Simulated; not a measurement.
Consider BeO in the wurtzite structure (space group P6_3mc, No. 186).

```xyz
4
Lattice="2.6905 0.0000 0.0000 -1.3452 2.3300 0.0000 0.0000 0.0000 4.3699" Properties=species:S:1:pos:R:3 pbc="T T T"
Be     1.3452     0.7767     0.0063
Be     0.0000     1.5534     2.1913
O      1.3452     0.7767     2.7257
O      0.0000     1.5534     0.5408
```

Cartesian axes are those of the cell as printed.

Computed with DFT with r2SCAN, PAW potentials and a 500 eV plane-wave cutoff, no spin-orbit coupling.

Strains are applied to the cell and any free atomic positions relax.

One change was made to it. Results:

The valence-band top at Γ (three highest levels, from the VBM) changes from 0.00, -0.04, -0.04 eV to 0.00, -0.12, -0.27 eV; the energy goes up by 8.9 meV/atom.

Task: What was done to the base?
A. isotropic strain −5.68 %
B. strain tensor (xx, yy, zz, yz, xz, xy) = (+2.37, +0.19, −0.20, +0.53, +1.54, +0.26) %
C. isotropic strain −2.21 %

Result: B, strain tensor (xx, yy, zz, yz, xz, xy) = (+2.37, +0.19, −0.20, +0.53, +1.54, +0.26) %. For comparison, the valence-band top at Γ in the other runs: isotropic strain −5.68 % gives 0.00, -0.04, -0.04 eV; isotropic strain −2.21 % gives 0.00, -0.04, -0.04 eV.

The levels and masses belong to the bands next to the band gap. Whether these cells are dynamically stable was not tested.
